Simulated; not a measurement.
# CsPbI3: response to strain

The reference is CsPbI3 in the cubic perovskite structure (space group Pm-3m, No. 221).

```
CELL_PARAMETERS angstrom
      6.39047     0.00000     0.00000
      0.00000     6.39047     0.00000
      0.00000     0.00000     6.39047
ATOMIC_POSITIONS crystal
  Cs 0.00000 0.00000 0.00000
  Pb 0.50000 0.50000 0.50000
  I  0.00000 0.50000 0.50000
  I  0.50000 0.50000 0.00000
  I  0.50000 0.00000 0.50000
```

Cartesian axes are those of the cell as printed.

Strains are applied to the cell and any free atomic positions relax; under biaxial strain the out-of-plane vector relaxes too.

All numbers come from PBE (PAW, no spin-orbit coupling).

```tsv
change	gap character	band gap	shortest interatomic distance
base	direct at R	1.48 eV	3.195 Å
biaxial strain −0.96 %, plane normal [001], relaxed out of plane	direct at A	___	3.165 Å
biaxial strain +0.81 %, plane normal [001], relaxed out of plane	direct at A	1.50 eV	3.188 Å
biaxial strain +2.70 %, plane normal [001], relaxed out of plane	direct at A	1.52 eV	3.172 Å
biaxial strain −0.72 %, plane normal [110], relaxed out of plane	direct at T	1.43 eV	3.172 Å
isotropic strain −4.98 %	direct at R	0.94 eV	3.036 Å
isotropic strain −3.09 %	direct at R	1.18 eV	3.097 Å
isotropic strain −0.44 %	direct at R	1.44 eV	3.181 Å
uniaxial strain ε_zz = +2.57 %	direct at A	___	3.195 Å
```

Task: Complete the table.

Result: 
- biaxial strain −0.96 %, plane normal [001], relaxed out of plane, band gap: 1.38 eV
- uniaxial strain ε_zz = +2.57 %, band gap: 1.45 eV

With I and Pb present, leaving out spin-orbit coupling can change the band edges. Whether these cells are dynamically stable was not tested. Many cubic perovskites are stable only at high temperature; tilts and polar distortions were not tested. This is not the structure that CsPbI3 has at room temperature and ambient pressure. Labels are those of the standard path for the cell's own space group.
